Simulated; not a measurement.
AlP under load (space group F-43m), r2SCAN with spin-orbit coupling, rigid bands run with an electronic-structure code. Condition of this run: hydrostatic pressure -2 GPa (the target of the relaxation). Band gap 1.95 eV, N_c = 1.80e19 cm⁻³ and N_v = 5.68e19 cm⁻³ at 300 K, conductivity masses of 0.343 mₑ (electrons) and 0.697 mₑ (holes). Take k_BT = 0.02585 eV.

### Question
Find the intrinsic carrier density and the intrinsic Fermi level.

### Answer
n_i = √(N_c N_v) exp(−E_g/2k_BT) = 3.20e19 × exp(−37.71) = 1.3e3 cm⁻³. The level lies (k_BT/2) ln(N_v/N_c) = 15 meV from mid-gap (positive towards the conduction band). Each 0.1 eV added to the gap lowers n_i by a factor of 6.9.

### Question
A film of it is 5 nm thick. Estimate the confinement energies in an infinite well.

### Answer
ħ²π²/(2m t²) = 0.376 eV·nm²/(m/mₑ × t²) gives 43.9 meV for electrons and 21.6 meV for holes, so the gap would widen to about 2.02 eV. Finite barriers and nonparabolic bands lower this, and with several valleys or bands the heaviest mass along the normal sets the lowest level, not this average.

### Question
What built-in voltage has an abrupt junction with N_A = 1e16 and N_D = 1e18 cm⁻³, all dopants ionised?

### Answer
V_bi = E_g/e − (k_BT/e) ln(N_c N_v/(N_A N_D)) = 1.95 − 0.02585 × 11.54 = 1.65 V, for the computed gap.

Rigid bands with the computed gap; masses take one relaxation time for all states.
